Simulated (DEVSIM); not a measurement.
System: TiN/Si3N4/p-GaAs capacitor, at 300 K.

| layer (left to right) | material | thickness (nm) | Na (cm⁻³) |
|---|---|---|---|
| 1 | Si3N4 | 22.0 | - |
| 2 | GaAs | 16000 | 1.6e15 |

Metal gate on the left, work function 4.7 eV. Fixed charge at the semiconductor interface 0 cm⁻² (in units of +e); interface traps 3.2e11 cm⁻² eV⁻¹, uniform in energy, neutral level at 0.3 of the gap above the valence band.

This is a model device: material constants are rounded textbook-type values typed into the input, and sizes, dopings and lifetimes were drawn at random. Values at 300 K.

```csv
parameter,Si3N4,GaAs
gap (eV),5.1,1.424
affinity (eV),2.1,4.07
permittivity,7.5,12.9
Nc (cm⁻³),-,4.7e17
Nv (cm⁻³),-,9e18
```

Simulated with DEVSIM: 1D Poisson equation in equilibrium, Boltzmann statistics, complete ionisation; no quantum confinement or tunnelling. Metal contacts follow the ideal Schottky-Mott rule: no Fermi-level pinning, no interface dipoles.

The interface trap density was swept, all else fixed.

| interface trap density (cm^-2 eV^-1) | minimum of the low-frequency capacitance (μF/cm²) | flat-band voltage (V) | threshold voltage (band bending 2φF) (V) |
|---|---|---|---|
| 0 | 0.0125 | -0.57 | 0.57 |
| 1e10 | … | -0.57 | 0.57 |
| 1e11 | 0.0263 | -0.58 | 0.61 |
| 3e11 | 0.0508 | -0.60 | 0.70 |
| 3.2e11 | 0.0529 | -0.61 | 0.71 |
| 1e12 | 0.110 | -0.68 | 1.02 |
| 2e12 | 0.158 | -0.79 | 1.47 |

Question: Complete the blanks.

Answer: 
- 1e10, minimum of the low-frequency capacitance (μF/cm²): 0.0139
